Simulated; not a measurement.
We consider MgSe (P6₃mc, No. 186, 4 atoms in the cell; start mp-1018040; a measured phase of this formula has another space group), described by HSE06 (PAW).

Numerical settings: plane-wave cutoff 500 eV, 6×6×4 k mesh (along the axes of the cell as run), gaussian smearing 0.02 eV, scalar-relativistic PAW data made under PBE.

Cell (relaxed at this level):

Space group P6₃mc (No. 186); a = b = 4.2278 Å, c = 6.8166 Å, α = β = 90.00°, γ = 120.00°

| atom | site | symmetry | x | y | z |
|---|---|---|---|---|---|
| Mg | 2b | 3m. | 0.6667 | 0.3333 | 0.4980 |
| Se | 2b | 3m. | 0.3333 | 0.6667 | 0.3770 |

Task: What does this level give for the band gap?

Result: 
- band gap = 3.62 eV (on the SCF k mesh)

Note: the relaxation could not lower the start's symmetry, so the cell can be a saddle point above a distorted one.

Spin–orbit coupling is not included.

Static lattice: no zero-point or thermal effects.

It cost roughly 13 core-minutes of CPU time.

A start named mp-… is a Materials Project structure, which need not be a measured phase.

The program is a quantum-chemistry and plane-wave code.
